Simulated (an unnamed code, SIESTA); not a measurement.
A SIESTA input for a self-consistent single point of AgAu (P1, 2 atoms in the cell) (DFT, GGA PBEsol, numerical atomic orbitals DZP, PseudoDojo PBEsol standard norm-conserving potentials (rewritten from UPF to PSML)):

```
# files in the folder: Ag.psml Au.psml (PseudoDojo PBEsol standard)
SystemName  AgAu
SystemLabel agau

NumberOfAtoms                2
NumberOfSpecies              2
%block ChemicalSpeciesLabel
  1 47 Ag
  2 79 Au
%endblock ChemicalSpeciesLabel
LatticeConstant              1.0 Ang
%block LatticeVectors
     1.427564000    0.824204000    4.633189000
    -1.427564000    0.824204000    4.633189000
     0.000000000   -1.648409000    4.633189000
%endblock LatticeVectors
AtomicCoordinatesFormat      Fractional
%block AtomicCoordinatesAndAtomicSpecies
     0.010611000    0.000787000   -0.001626000  1
     0.489389000    0.499213000    0.501626000  2
%endblock AtomicCoordinatesAndAtomicSpecies

XC.functional                GGA
XC.authors                   PBEsol
PAO.BasisSize                DZP
PAO.EnergyShift              0.005 Ry
MeshCutoff                   300 Ry
%block kgrid.MonkhorstPack
    9   0   0  0.0
    0   9   0  0.0
    0   0   9  0.0
%endblock kgrid.MonkhorstPack
OccupationFunction           FD
ElectronicTemperature        1160.45 K

MaxSCFIterations             150
SCF.Mixer.Method             Pulay
SCF.Mixer.Weight             0.2
SCF.Mixer.History            8
SCF.DM.Tolerance             1.0E-04
Diag.ParallelOverK           true
WriteForces                  true
```

Q: Give the unnamed-code input for the same structure, mesh, smearing and functional.

A: This is the input that was run; spellings and numerical settings could be chosen otherwise.

Unnamed-code input:
```yaml
# AgAu
crystal:
  lattice:
    - [1.42756400, 0.82420400, 4.63318900]
    - [-1.42756400, 0.82420400, 4.63318900]
    - [0.00000000, -1.64840900, 4.63318900]
  atoms:
    - { symbol: Ag, position_ang: [0.01402439, 0.01207459, 0.04527552] }
    - { symbol: Au, position_ang: [-0.01402439, -0.01207509, 6.90450798] }
basis:
  ecutwfc: 420.0 eV
kpoints:
  mp_grid: { grid: [9, 9, 9] }
hamiltonian:
  xc: pbesol
  pseudopotentials: { paw: { folder: ./paw }, kind: paw }
scf:
  occupations: { method: fermi_dirac, width: 0.1 eV }
output:
  forces: true
  eigenvalues: true
  stress: true
```

Basis, cutoffs, solver keys and any potentials are the target program's own. This input uses DFT, PBEsol, plane waves, PAW files made with PBE.

The starting cell comes from a database of computed structures (which also holds hypothetical and non-ambient phases and stackings), without a prior relaxation at this level. Its lattice was rescaled by a random factor within 2.5 % of one. For this run, on top of that: atoms moved at random.
